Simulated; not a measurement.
A run: SiO2 with a change (isotropic strain −0.75 %); DFT with LDA, PAW potentials and a 420 eV plane-wave cutoff, without spin-orbit coupling.

Input:

Input:
```yaml
crystal:
  lattice:
    - [4.8293548006, 0, 0]
    - [-2.4146774003, 4.1823439412, 0]
    - [0, 0, 5.324985292]
  atoms:
    - { symbol: Si, position: [0, 0.4647529318, 0.3333333333] }
    - { symbol: Si, position: [0.5352470682, 0.5352470682, 0] }
    - { symbol: Si, position: [0.4647529318, 0, 0.6666666667] }
    - { symbol: O, position: [0.2761122948, 0.4111423559, 0.2211883266] }
    - { symbol: O, position: [0.5888576441, 0.8649699389, 0.8878549932] }
    - { symbol: O, position: [0.7238877052, 0.1350300611, 0.4454783401] }
    - { symbol: O, position: [0.8649699389, 0.5888576441, 0.1121450068] }
    - { symbol: O, position: [0.4111423559, 0.2761122948, 0.7788116734] }
    - { symbol: O, position: [0.1350300611, 0.7238877052, 0.5545216599] }
basis: { ecutwfc: 420, ecutrho_ratio: 4, xc_grid: 2, fft_grid_basis: typed }
kpoints: { mp_grid: { grid: [8, 8, 6] } }
hamiltonian:
  xc: lda
  dispersion: none
  pseudopotentials: { kind: paw }
scf: { occupations: { method: fermi_dirac, width: 0.05 }, convergence: { dr2_threshold: 0.0000000009 } }
relax: { f_tol: 0.005, max_steps: 50 }
output: { forces: true, stress: true }
checkpoint: { write: state.ck, write_every: 1000 }
```

Output (explanatory and most iteration lines left out):

```
Relaxation: its limit of steps is 50 (relax.max_steps)
Pseudopotential: Si, paw, valence charge 4
Pseudopotential: O, paw, valence charge 6
Crystal: 9 atoms, lattice volume = 107.554 Å³
Basis set: ecut = 420 eV, 2057 PW (Γ), exchange–correlation on 72×72×72 points (8 copies of the dense FFT grid, shifted against one another)
Bands: 33, of which v1, the nominal top of the filled ones, is band 24 counted from 1 (23 counted from 0)
Symmetry: 6 space group operations
Space group: P3221 (ITA 154), of the structure as read, at distance tolerance 4.8e-5 Å
k-points: 50 of 384 (time reversal used)
Functional: x = slater, c = lda
SCF iter   1: F=—  HF=-5168.179748 eV  |F-HF|=—  |Δ(HF+E_count)|=         —  Δρ=1.40e-2  dr2=1.86e-1  ethr=1.77e-3  ⟨swp⟩=7.0  Hψ=9091  notcnv=0  defer=31
SCF iter   2: F=—  HF=-5168.126677 eV  |F-HF|=—  |Δ(HF+E_count)|=   5.31e-2  Δρ=3.67e-3  dr2=5.49e-3  ethr=3.88e-4  ⟨swp⟩=2.2  Hψ=3219  notcnv=0  defer=154
SCF 1 converged in 7 iterations: F = -5168.124836 eV  dr2 = 8.58e-10
relax step   1: F+E_penalty+E_count = -5168.12483643 eV  Δ(F+E_penalty+E_count) = +0.000e0 eV  max|allowed force component| = 2.397e-1 eV/Å  Δτ_max = 0.0000 Å  (7 SCF iters, accepted)
Crystal: 9 atoms, lattice volume = 107.554 Å³
SCF iter   1: F=—  HF=-5168.135716 eV  |F-HF|=—  |Δ(HF+E_count)|=         —  Δρ=1.40e-3  dr2=1.45e-3  ethr=2.92e-6  ⟨swp⟩=3.0  Hψ=6327  notcnv=0  defer=151
SCF iter   2: F=—  HF=-5168.135246 eV  |F-HF|=—  |Δ(HF+E_count)|=   4.70e-4  Δρ=6.55e-4  dr2=3.40e-4  ethr=2.92e-6  ⟨swp⟩=2.0  Hψ=2486  notcnv=0  defer=151
SCF 2 converged in 6 iterations: F = -5168.135114 eV  dr2 = 8.37e-10
relax step   2: F+E_penalty+E_count = -5168.13511429 eV  Δ(F+E_penalty+E_count) = -1.028e-2 eV  max|allowed force component| = 1.827e-1 eV/Å  Δτ_max = 0.0075 Å  (6 SCF iters, accepted)
Crystal: 9 atoms, lattice volume = 107.554 Å³
SCF iter   1: F=—  HF=-5168.155291 eV  |F-HF|=—  |Δ(HF+E_count)|=         —  Δρ=6.00e-3  dr2=2.76e-2  ethr=5.41e-4  ⟨swp⟩=4.5  Hψ=4701  notcnv=0  defer=146
SCF iter   2: F=—  HF=-5168.145960 eV  |F-HF|=—  |Δ(HF+E_count)|=   9.33e-3  Δρ=2.72e-3  dr2=6.37e-3  ethr=5.76e-5  ⟨swp⟩=2.4  Hψ=2986  notcnv=0  defer=146
SCF 3 converged in 8 iterations: F = -5168.143344 eV  dr2 = 3.08e-11
relax step   3: F+E_penalty+E_count = -5168.14334397 eV  Δ(F+E_penalty+E_count) = -8.230e-3 eV  max|allowed force component| = 4.561e-1 eV/Å  Δτ_max = 0.0322 Å  (8 SCF iters, accepted)
Crystal: 9 atoms, lattice volume = 107.554 Å³
SCF iter   1: F=—  HF=-5168.156102 eV  |F-HF|=—  |Δ(HF+E_count)|=         —  Δρ=2.11e-3  dr2=3.80e-3  ethr=2.72e-5  ⟨swp⟩=3.0  Hψ=4248  notcnv=0  defer=151
SCF iter   2: F=—  HF=-5168.154647 eV  |F-HF|=—  |Δ(HF+E_count)|=   1.46e-3  Δρ=9.14e-4  dr2=7.63e-4  ethr=7.92e-6  ⟨swp⟩=2.0  Hψ=2950  notcnv=0  defer=151
SCF 4 converged in 7 iterations: F = -5168.154299 eV  dr2 = 9.63e-11
relax step   4: F+E_penalty+E_count = -5168.15429929 eV  Δ(F+E_penalty+E_count) = -1.096e-2 eV  max|allowed force component| = 1.956e-2 eV/Å  Δτ_max = 0.0073 Å  (7 SCF iters, accepted)
Crystal: 9 atoms, lattice volume = 107.554 Å³
SCF iter   1: F=—  HF=-5168.154508 eV  |F-HF|=—  |Δ(HF+E_count)|=         —  Δρ=3.87e-4  dr2=1.35e-4  ethr=1.07e-5  ⟨swp⟩=3.2  Hψ=3964  notcnv=0  defer=147
SCF iter   2: F=—  HF=-5168.154466 eV  |F-HF|=—  |Δ(HF+E_count)|=   4.19e-5  Δρ=1.94e-4  dr2=3.67e-5  ethr=2.81e-7  ⟨swp⟩=1.0  Hψ=2090  notcnv=0  defer=147
SCF 5 converged in 6 iterations: F = -5168.154452 eV  dr2 = 7.23e-10
relax step   5: F+E_penalty+E_count = -5168.15445185 eV  Δ(F+E_penalty+E_count) = -1.526e-4 eV  max|allowed force component| = 3.705e-3 eV/Å  Δτ_max = 0.0026 Å  (6 SCF iters, accepted)
SCF converged after 6 iterations
Free energy (F): -5168.154452 eV
Internal energy: -5168.154452 eV  (E = F + TS)
E sigma→0 (E₀):  -5168.154452 eV
Fermi energy:    5.743291 eV
--- Forces (eV/Å), atoms counted from 1 ---
  atom   1  Si    -0.00185263     0.00320884     0.00000000
  atom   2  Si    -0.00185263    -0.00320884    -0.00000000
  atom   3  Si     0.00370525    -0.00000000    -0.00000000
  atom   4  O      0.00166729     0.00075865     0.00028427
  atom   5  O     -0.00149066     0.00106459     0.00028427
  atom   6  O     -0.00149066    -0.00106459    -0.00028427
  atom   7  O      0.00166729    -0.00075865    -0.00028427
  atom   8  O     -0.00017663     0.00182324    -0.00028427
  atom   9  O     -0.00017663    -0.00182324     0.00028427
--- Stress (GPa, compression-positive) ---
        0.790062       0.000000       0.000000
        0.000000       0.790062       0.000000
        0.000000       0.000000       0.988420
  P = ⅓ Tr σ = 0.8562 GPa (8.562 kbar)
--- Relaxed structure (5 steps of the walk, 5 accepted, 0 SCFs on fresh bases) ---
  atoms:
    - { symbol: Si, position: [-2.7755575615628914e-17, 0.4612256184015023, 0.33333333333333326] }
    - { symbol: Si, position: [0.5387743815984977, 0.5387743815984977, 1.18386920473314e-19] }
    - { symbol: Si, position: [0.46122561840150234, 6.912883861154661e-20, 0.6666666666666666] }
    - { symbol: O, position: [0.2816059926662801, 0.40926466407511475, 0.22565981504653232] }
    - { symbol: O, position: [0.5907353359248851, 0.8723413285911653, 0.8923264817131988] }
    - { symbol: O, position: [0.7183940073337197, 0.12765867140883466, 0.4410068516201343] }
    - { symbol: O, position: [0.872341328591165, 0.5907353359248851, 0.10767351828680097] }
    - { symbol: O, position: [0.4092646640751148, 0.28160599266628017, 0.7743401849534676] }
    - { symbol: O, position: [0.12765867140883472, 0.7183940073337198, 0.5589931483798656] }
```

Whether these cells are dynamically stable was not tested. The cell was made from SiO₂ (space group P3_221, No. 154) by this change: isotropic strain −0.75 %.
